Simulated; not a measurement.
Consider the formation energy of V_Ag in Ag (fcc, Fm-3m). Reaction: 31 Ag (fcc) → cell A.

A: a supercell of 32 sites of Ag (fcc, Fm-3m) with one empty Ag site amid 12 Ag; spin state with PBE: run without spin.

Setting: static, neutral cells (PAW) whose structures rest at the PBE level. The program runs with its PAW set soft_1. Other levels take these structures. The lattices are those relaxed with PBE, so at other levels the solids can be strained, which adds to the spread. Larger cells are relaxed from a start prepared with the learned potential CHGNet, on a coarser mesh till forces fall under 0.03 eV/Å, which some starts already meet. A dispersion term (D3(BJ), or D4 for r2SCAN) was computed beside these levels and is taken off wherever the name lacks it. Mesh and cell size may move defect energies by 0.1 eV or more. Cell A has symmetry Pm-3m and got no random move, so less symmetric positions, which may lie lower, weren't tried.

Measured vacancy formation enthalpy: 1.21 eV (midpoint of the printed range; sources disagree; as tabulated in arXiv:mtrl-th/9602003). It comes from high temperatures and an isolated vacancy, so it sets the scale and ranks no level.

### Question
What do the levels (PBE, LDA, PBEsol, RPBE, r2SCAN) give beside the measured value?

### Answer
```tsv
Method	computed (eV)	computed less measured
PBE	0.82	-0.39
LDA	1.45	0.24
PBEsol	1.25	0.04
RPBE	0.57	-0.64
r2SCAN	0.98	-0.23
```

The levels span 0.88 eV, from RPBE (0.57) to LDA (1.45).
